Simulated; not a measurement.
```xyz
16
Lattice="3.3671 0.0000 0.0000 0.0000 3.3671 0.0000 0.0000 0.0000 18.7493" Properties=species:S:1:pos:R:3 pbc="T T T"
Lu     0.0000     0.0000     0.0305
N      1.6836     1.6836     0.0011
Lu     1.6836     1.6836     2.3971
N      0.0000     0.0000     2.4025
Lu     0.0000     0.0000     4.7747
N      1.6836     1.6836     4.7693
Lu     1.6836     1.6836     7.1414
N      0.0000     0.0000     7.1708
Hf     0.0000     0.0000     9.4911
C      1.6836     1.6836     9.5137
Hf     1.6836     1.6836    11.8122
C      0.0000     0.0000    11.8023
Hf     0.0000     0.0000    14.1089
C      1.6836     1.6836    14.1188
Hf     1.6836     1.6836    16.4300
C      0.0000     0.0000    16.4074
```

Level of theory: PBE (plane waves to 420 eV, PAW). Scalar-relativistic, without spin–orbit coupling. Its k-point mesh 11×11×2, Fermi–Dirac width 0.05 eV.

Q: This cell holds two materials in layers. Name them, say which one sets the in-plane lattice, and give the strain of the other one's bulk crystal when held on that lattice and relaxed along the normal.

A: A (001) superlattice of 4 layers of LuN and 4 of HfC (both in the rock salt type), in-plane lattice that of LuN; the cell holds Lu4N4Hf4C4.
- strain of bulk HfC held on this lattice, in plane and along the normal = +2.37 %, then -0.96 %
